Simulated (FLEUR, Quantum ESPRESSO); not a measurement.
HoSF (P4/nmm, 6 atoms in the cell) computed with different codes at matched settings

Self-consistent single point.

```
HoSF
1.0
    3.71463     0.00000     0.00000
    0.00000     3.71463     0.00000
    0.00000     0.00000     6.73440
Ho S F
2 2 2
Direct
  0.00000   0.50000   0.77314
  0.50000   0.00000   0.22686
  0.50000   0.00000   0.64510
  0.00000   0.50000   0.35490
  0.50000   0.50000   0.00000
  0.00000   0.00000   0.00000
```
Moments meant for the start (each program seeds them in its own way; μB, in the order of the atoms Ho Ho S S F F): 4.0 4.0 0.0 0.0 0.0 0.0.

All programs got the same cell, k-point mesh and kind of occupations, and the same starting moments (in Quantum ESPRESSO's words: occupations = smearing; smearing = fd; degauss = 0.000734986 Ry; nspin = 2; K_POINTS = automatic 6 6 3 0 0 0); potentials, basis and cutoffs are each program's usual ones.

```csv
code,model,largest force (eV/Å),size of the net moment (μB/atom),cutoff
Quantum ESPRESSO,"PBEsol, SSSP 1.1.2 efficiency (PBE) pseudopotentials",0.182,1.33,50 Ry
FLEUR,"PBEsol, all-electron FLAPW (FLEUR), scalar-relativistic valence",0.183,1.33,Kmax 4 1/bohr
```

Size of the force on each atom (eV/Å): Sizes of forces hide their directions.

| code | Ho1 | Ho2 | S3 | S4 | F5 | F6 |
|---|---|---|---|---|---|---|
| Quantum ESPRESSO | 0.137 | 0.137 | 0.182 | 0.182 | 0.000 | 0.000 |
| FLEUR | 0.107 | 0.107 | 0.183 | 0.183 | 0.000 | 0.000 |

The spread over the programs that give each value: largest force within 0.001 eV/Å; size of the net moment within 0.00 μB/atom.

The starting cell comes from a database of computed structures (which also holds hypothetical and non-ambient phases and stackings), without a prior relaxation at this level. Its lattice was rescaled by a random factor within 2.5 % of one. On Quantum ESPRESSO's run: Spin-orbit coupling is off. The magnetic order is the one reached from the typed start; others were not searched systematically. With U or open f shells several self-consistent states can exist. The f electrons are in the valence without U or exact exchange, which can misplace them near the Fermi level. Spin-orbit terms, which matter for f shells, are left out.

Problem. Why do the programs differ, and what cannot be compared?

Solution. Differences of this kind can come from the potentials, where these differ, and from what each basis and cutoff leave unconverged. The zero of total energies and Fermi levels follows the potentials and each program's conventions, so they are not compared here. FLEUR treats all electrons, but the usual bases taken here (sphere radii, linearisation, local orbitals, empty states) were not tested for convergence, so the values are no reference for the others. Site moments depend on each program's spheres or projections; the total moment of the cell does not.

Left out of this page: unnamed code (with a known weakness of the program); Elk (failed or unconverged).
